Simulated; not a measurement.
InAs: response to strain

Base system: InAs in the zinc blende structure (space group F-43m, No. 216; a = 6.1096 Å). Axes: x, y, z lie along the cube axes.

Strains are applied to the cell and any free atomic positions relax.

All numbers come from Kohn–Sham DFT with the r2SCAN functional, run with PAW and 500 eV plane waves, spin-orbit coupling left out.

Candidates:
(a) tensor shear ε_xy = +1.14 %
(b) tensor shear ε_xy = +1.71 %
(c) tensor shear ε_xy = +2.00 %

Notes on the quantities. energy relative to the base: free energy F.

Task: Order them by energy relative to the base, lowest first.

Result: (a) tensor shear ε_xy = +1.14 % (+1.8 meV/atom), (b) tensor shear ε_xy = +1.71 % (+3.9 meV/atom), (c) tensor shear ε_xy = +2.00 % (+5.4 meV/atom)

No phonon test of stability was made. All final runs are without spin polarisation.
